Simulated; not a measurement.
A working input for a sheet of TiS₂ (3 atoms in the cell) (DFT, PBE, plane waves, PAW files):

Input:
```yaml
# TiS2
crystal:
  lattice:
    - [3.383349, 0.000000, 0.000000]
    - [-1.691674, 2.930065, 0.000000]
    - [0.000000, 0.000000, 16.783707]
  atoms:
    - { symbol: Ti, position_ang: [0.000000, 0.000000, 8.391853] }
    - { symbol: S, position_ang: [-0.000001, 1.953378, 9.783710] }
    - { symbol: S, position_ang: [1.691676, 0.976687, 6.999997] }
basis:
  ecutwfc: 420.0
kpoints:
  mp_grid:
    grid: [6, 6, 1]
hamiltonian:
  xc: pbe
  pseudopotentials:
    paw: { folder: ./paw }
    kind: paw
scf:
  occupations:
    method: methfessel_paxton
    width: 0.1
output:
  forces: true
  eigenvalues: true
  stress: true
```

The run converged in 10 iterations: free energy E − TS (on the zero of these files) -4307.6373 eV; Fermi level (on the code's own zero) -1.03 eV; pressure averaged over the cell with its vacuum 1.33 GPa; largest force (vector length) 0.529 eV/Å. Each of these slips is then made, one at a time:

(1)
```diff
-    - { symbol: Ti, position_ang: [0.000000, 0.000000, 8.391853] }
-    - { symbol: S, position_ang: [-0.000001, 1.953378, 9.783710] }
-    - { symbol: S, position_ang: [1.691676, 0.976687, 6.999997] }
+    - { symbol: Ti, position: [0.000000, 0.000000, 8.391854] }
+    - { symbol: S, position: [-0.000001, 1.953378, 9.783710] }
+    - { symbol: S, position: [1.691676, 0.976687, 6.999997] }
```

(2)
```diff
-    grid: [6, 6, 1]
+    grid: [6, 6, 6]
```

Task: How does each altered input end?

Result: 
(1) Fractional and Cartesian coordinates mixed up. The run converged in 30 iterations without an error; against the sound input the free energy rises by 3.85 eV/atom and the largest force goes from 0.529 to 0.235 eV/Å.

(2) K-points along the vacuum direction. The run converged in 9 iterations, and against the sound input the free energy is nearly the same (within 1 meV/atom) and the largest force stays at 0.529 eV/Å.

The starting cell was generated: these elements placed on a structure prototype, without a prior relaxation; it need not be a known phase or ordering of this composition. Its lattice was rescaled in the plane by a random factor within 2.5 % of one. Spin polarisation is off, so a magnetic state, if there is one, cannot be reached.

Left out of this page: 1 run of the series unsound by tests on forces, stress, charge or solver warnings; 3 runs of the series outside the window shown, repeating another row's setting, or not comparable.
